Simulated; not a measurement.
A junction of GaAs and ZnSe (zinc blende or diamond type) with the (110) plane, the lattice of GaAs, an extra in-plane strain of -2 %, plain interfaces has a valence offset of -1.00 eV and a conduction offset of +0.12 eV (ZnSe less GaAs; cell of 7/7 layers).

Plane-wave PAW runs of the program at 420 eV without spin–orbit coupling: superlattices relaxed at PBE give the line-up of the potential, and HSE06 the edges of the strained bulks, on coarser meshes and at the points of PBE's edges. Conduction edges are the lowest valleys, and lattices are PBE's, which mostly lie over measured ones. Materials are held in the type named, stable or not, and perovskites are cubic and untilted by symmetry.

The pair is picked from cases where an offset moves by 0.05 eV or more; larger jumps than 0.2 eV per 1 % of strain, or 0.6 eV, are left out as doubtful line-ups.

**Question.** How do they change on going to an extra in-plane strain of 0 %, all else kept?

**Answer.** The valence offset stays within 0.05 eV, at -0.98 eV, and the conduction offset moves by +0.14 eV to +0.26 eV.
